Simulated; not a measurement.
We look at the reaction energy. Reaction: 1/3 Ga2O3 (C2/m) + 1/2 Sn (white tin) → 1/2 SnO2 (rutile) + 2/3 Ga (Cmce). A negative value means that the right-hand side lies lower.

SnO2 (rutile, P4₂/mnm), 6 atoms in the cell, k-point mesh 10×8×8 on the run's own vectors.
```yaml
crystal:
  lattice:
    - [0.00000, 0.00000, 3.23824]
    - [4.82718, 0.00000, 0.00000]
    - [0.00000, 4.82718, 0.00000]
  atoms:
    - { symbol: Sn, position: [0.50000, 0.50000, 0.50000] }
    - { symbol: Sn, position: [0.00000, 0.00000, 0.00000] }
    - { symbol: O, position: [0.50000, 0.19342, 0.80658] }
    - { symbol: O, position: [0.50000, 0.80658, 0.19342] }
    - { symbol: O, position: [0.00000, 0.69342, 0.69342] }
    - { symbol: O, position: [0.00000, 0.30658, 0.30658] }
```

Ga (Cmce), 4 atoms in the cell, k-point mesh 16×16×14 on the run's own vectors. Conventional cell: a = 4.5914 Å, b = 7.7352 Å, c = 4.5770 Å, α = β = γ = 90.00°.

Ga2O3 (C2/m), 10 atoms in the cell, k-point mesh 12×6×12 on the run's own vectors.
```cif
data_Ga8O12
_chemical_formula_sum 'Ga8 O12'
_space_group_name_H-M_alt 'C2/m'
_space_group_IT_number 12
_space_group_name_Hall '-C 2y'
_cell_length_a 12.45487
_cell_length_b 3.08324
_cell_length_c 5.87725
_cell_angle_alpha 90.000
_cell_angle_beta 103.700
_cell_angle_gamma 90.000
loop_
_atom_site_label
_atom_site_type_symbol
_atom_site_symmetry_multiplicity
_atom_site_Wyckoff_symbol
_atom_site_fract_x
_atom_site_fract_y
_atom_site_fract_z
_atom_site_occupancy
Ga1 Ga 4 i 0.15850 0.50000 0.31423 1
Ga2 Ga 4 i 0.08992 0.00000 0.79475 1
O1 O 4 i 0.49602 0.00000 0.25667 1
O2 O 4 i 0.17369 0.00000 0.56433 1
O3 O 4 i 0.16352 0.00000 0.10922 1
```
(The calculation used a cell of 10 atoms; values per cell refer to that cell.)

Sn (white tin, I4₁/amd), 2 atoms in the cell, k-point mesh 22×22×22 on the run's own vectors. Conventional cell: a = b = 5.9457 Å, c = 3.2170 Å, α = β = γ = 90.00°.

Computed with an electronic-structure code (plane waves, PAW), the program's default PAW set, cutoff 420 eV, 500 eV for r2SCAN. The structures are at rest with PBE; other levels are single points on them. HSE06 runs on coarser k-point meshes, mended by the PBE difference between the two meshes. Some cells are metallic or hold partly filled levels, where a hybrid on a coarse mesh is less sure. Neutral cells; Fermi-Dirac smearing of at most 0.10 eV in the solids, energies taken to zero width. The lattices are those relaxed with PBE, so at other levels the solids can be strained, which adds to the spread. A dispersion term (D3(BJ), or D4 for r2SCAN) was computed beside these levels and is taken off wherever the name lacks it. Static lattices, no vibrational contributions. Cells are local rest points, mostly with their start's symmetry. The runs are scalar-relativistic, without spin-orbit coupling.

Task: Estimate the value that r2SCAN returns for this input.

Result: 0.62 eV, for 1/3 Ga2O3 (C2/m) + 1/2 Sn (white tin) → 1/2 SnO2 (rutile) + 2/3 Ga (Cmce).

Task: How does the value move with the functional?

Result: 
```json
[
 {"Method": "HSE06", "value (eV)": "0.69", "less r2SCAN": "0.07"}
]
```

The levels span 0.07 eV, from r2SCAN (0.62) to HSE06 (0.69).

The program is a code for electronic structure.
